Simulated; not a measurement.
The reference is BeSe in the zinc blende structure (space group F-43m, No. 216; a = 5.178 Å). Axes: x, y, z lie along the cube axes.

The values are results of DFT with PBE, PAW potentials and a 420 eV plane-wave cutoff, scalar-relativistic without spin-orbit coupling, not measurements.

It is then changed as follows: tensor shear ε_xy = +1.71 % (engineering shear γ = 0.0342), atoms relaxed at fixed cell.

### Question
Predict the stress tensor and what it implies for the stiffness.

### Answer
Stress of the strained cell less that of the base (GPa, compression positive):
```
   0.09   -2.26    0.00
  -2.26    0.09    0.00
   0.00    0.00   -0.01
```

Then −Δσ/γ with γ = 2ε = 0.0342 gives secant stiffness values (nonlinear terms included at this strain): C66 ≈ 66 GPa.

As a check, the harmonic strain energy −½ V₀ Δσ:ε is 4.2 meV/atom; the computed energy rise is 4.2 meV/atom.

Stability against distortions was not tested.
